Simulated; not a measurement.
Input:

Host crystal: rock-salt TiN, a metal or without a clear band gap (PBE).

End structure of Sc on the 1x1 (111) surface of rock-salt TiN (cut with top plane Ti), one in a 2x1 cell, started at the site 'over N at depth 1.1 Å':

```xyz
15
Lattice="6.0060 0.0000 0.0000 -1.5015 2.6007 0.0000 0.0000 0.0000 26.5000" Properties=species:S:1:pos:R:3 pbc="T T T"
Ti     0.0000     1.7338     9.6605
Ti     3.0030     1.7338     9.6605
N      0.0000     0.0000    10.7709
N      3.0030     0.0000    10.7709
Ti     1.5015     0.8669    11.9919
Ti     4.5045     0.8669    11.9919
N     -0.0007     1.7334    13.2481
N      3.0029     1.7337    13.2528
Ti    -0.0037    -0.0021    14.5074
Ti     3.0059     0.0017    14.5099
N      1.5196     0.8774    15.6979
N      4.4874     0.8570    15.7401
Ti     0.0025     1.7352    16.8151
Ti     3.0029     1.7337    16.9110
Sc     0.6445     0.3721    19.1931
```

Slab: 15 atoms, 7.2 Å thick at the start under the adsorbate (thin: gaps and levels are the slab's own); k 5x10x1, smearing 0.1 eV, dipole-corrected; 6 atoms held, the rest relaxed; held to the start's symmetry, so lower structures may exist; no spin, no spin-orbit, no U, no dispersion correction. At the end it bridges two Ti at 2.82 Å, with the next Ti at 3.37 Å. In PBE it is, or lies within 0.03 eV of, the lowest of the starts that converged.

A negative adsorption energy means that the adsorbate is more stable on the surface than in its reference.

Predict the adsorption energy against an atom of hcp Sc from the program with PBE.

0.001 eV

Estimate the change of the work function that PBE returns for this input.

-1.81 eV

Predict the work function of the top face from PBE.

2.83 eV
